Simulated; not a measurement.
A computed series for Al: point defects

Consider an 8-atom supercell of Al in the fcc (Cu type) structure (space group Fm-3m, No. 225) at its relaxed geometry.

```
Al
1.0
    0.00000     4.03999     4.03999
    4.03999     0.00000     4.03999
    4.03999     4.03999     0.00000
Al
8
Direct
  0.00000   0.00000   0.00000
  0.00000   0.00000   0.50000
  0.00000   0.50000   0.00000
  0.00000   0.50000   0.50000
  0.50000   0.00000   0.00000
  0.50000   0.00000   0.50000
  0.50000   0.50000   0.00000
  0.50000   0.50000   0.50000
```

One neutral defect a cell, atoms relaxed at fixed cell.

Computed with PBE (plane waves to 420 eV, PAW, no SOC), earlier PAW set.

| variant | largest displacement of a host atom from its site in the perfect cell | pressure |
|---|---|---|
| perfect supercell | – | -0.2 GPa |
| Y on a Al site, symmetric start | 0.00 Å | 9.5 GPa |
| Al vacancy | 0.00 Å | -2.3 GPa |
| Zn on a Al site | 0.00 Å | -0.6 GPa |
| In on a Al site | 0.00 Å | 6.4 GPa |
| Li interstitial (started 2.02 Å from the nearest host atom) | ? | ? |

Task: What belongs in the blanks?

Result: 
- Li interstitial (started 2.02 Å from the nearest host atom), largest displacement of a host atom from its site in the perfect cell: 0.16 Å
- Li interstitial (started 2.02 Å from the nearest host atom), pressure: 12.9 GPa

The cell is small, so the values are those of an ordered compound at a high defect concentration; dilute-limit values will differ. Around the vacancy and the substituents, each host atom lies midway between two images of the defect, so symmetry holds it in place: the displacements of 0.00 Å come from the cell and don't show that the neighbours of an isolated defect stay put. Defects with a symmetric start kept the site's symmetry and may sit on a saddle; the others started slightly shaken. The final runs are not spin-polarised.

The program is a quantum-chemistry and plane-wave code.
